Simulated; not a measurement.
Start from ZnF₂ in the rutile structure (space group P4_2/mnm, No. 136; a = 4.801 Å, c = 3.175 Å).

The values are results of PBE (plane waves to 420 eV, PAW, no SOC), not measurements.

Before the change:

Electron mass: 0.41 mₑ along c, 0.45 mₑ across (at Γ)
Band gap: 3.52 eV
Volume per atom: 12.20 Å³

Modification: cell and atoms relaxed at a pressure of 4.5 GPa.

### Question
What does the calculation give for the electron mass after the change?

### Answer
The electron mass becomes 0.41 mₑ along c, 0.45 mₑ across (at Γ) (base: 0.41 mₑ along c, 0.45 mₑ across (at Γ)).

### Question
Estimate the effect on the valence-band top at Γ.

### Answer
The valence-band top at Γ (three highest levels, from the VBM) amounts to 0.00, -0.35, -0.35 eV.

### Question
What happens to the band gap?

### Answer
The band gap rises by 0.02 eV to 3.54 eV.

### Question
Predict the new volume per atom.

### Answer
The volume per atom decreases by 0.51 Å³ to 11.69 Å³.

Load acts through the strain it causes; cell and atoms are relaxed under it. Masses are band curvatures over ±0.01 Å⁻¹ around the edge. Stability against distortions was not tested.

The program is a first-principles code.
